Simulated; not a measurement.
**A computed series for Ti: response to strain**

Start from Ti in the hcp (Mg type) structure (space group P6_3/mmc, No. 194; a = 2.936 Å, c = 4.640 Å; relaxed with 0.1 eV smearing). Axes: x lies along a and z along c of the hexagonal cell.

Strains are applied to the cell and any free atomic positions relax; under biaxial strain the out-of-plane vector relaxes too.

Computed with an electronic-structure code, r2SCAN, PAW, cutoff 500 eV, scalar-relativistic without spin-orbit coupling.

Candidates:
(a) biaxial strain −1.00 %, plane normal [001], relaxed out of plane
(b) biaxial strain −0.50 %, plane normal [001], relaxed out of plane
(c) biaxial strain −3.00 %, plane normal [001], relaxed out of plane
(d) biaxial strain −2.00 %, plane normal [001], relaxed out of plane

Task: Order them by out-of-plane strain, highest first.

Result: (c) biaxial strain −3.00 %, plane normal [001], relaxed out of plane (+2.40 %), (d) biaxial strain −2.00 %, plane normal [001], relaxed out of plane (+1.58 %), (a) biaxial strain −1.00 %, plane normal [001], relaxed out of plane (+0.78 %), (b) biaxial strain −0.50 %, plane normal [001], relaxed out of plane (+0.39 %)

No phonon test of stability was made. The final runs are not spin-polarised.
